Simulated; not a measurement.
Consider the following.

End structure of the (101) surface of NbP in its 1x1 cell (cut with top plane P, bottom plane P), outermost plane spacing 1.07 Å at the top face in the ideal cut, smaller at the bottom face:

```yaml
crystal:
  lattice:
    - [3.34694, 0.00000, 0.00000]
    - [1.67347, 5.95454, 0.00000]
    - [0.00000, 0.00000, 28.50000]
  atoms:
    - { symbol: P, position: [0.19475, 0.61051, 0.29181] }
    - { symbol: Nb, position: [0.54653, 0.90693, 0.31005] }
    - { symbol: Nb, position: [0.80859, 0.38283, 0.33658] }
    - { symbol: P, position: [0.00353, 0.99295, 0.37199] }
    - { symbol: P, position: [0.27441, 0.45119, 0.40165] }
    - { symbol: Nb, position: [0.61959, 0.76081, 0.41944] }
    - { symbol: Nb, position: [0.89053, 0.21895, 0.44778] }
    - { symbol: P, position: [0.08401, 0.83197, 0.48531] }
    - { symbol: P, position: [0.35333, 0.29334, 0.51358] }
    - { symbol: Nb, position: [0.69953, 0.60093, 0.53280] }
    - { symbol: Nb, position: [0.96824, 0.06354, 0.56081] }
    - { symbol: P, position: [0.16217, 0.67565, 0.59817] }
    - { symbol: P, position: [0.42878, 0.14245, 0.62646] }
    - { symbol: Nb, position: [0.77256, 0.45486, 0.64731] }
    - { symbol: Nb, position: [0.04962, 0.90080, 0.66936] }
    - { symbol: P, position: [0.22046, 0.55904, 0.71244] }
```

Slab: 16 atoms, Nb8P8, 12.0 Å thick at the start; k 12x7x1, smearing 0.1 eV, dipole-corrected; all atoms relaxed; held to the part of the start's symmetry that mesh and held atoms allow; no spin, no spin-orbit, no U.

### Question
What is the computed surface energy (mean of two unlike faces) (PBE)?

### Answer
2.40 J/m²

### Question
What is the computed work function of the top face (PBE)?

### Answer
4.97 eV
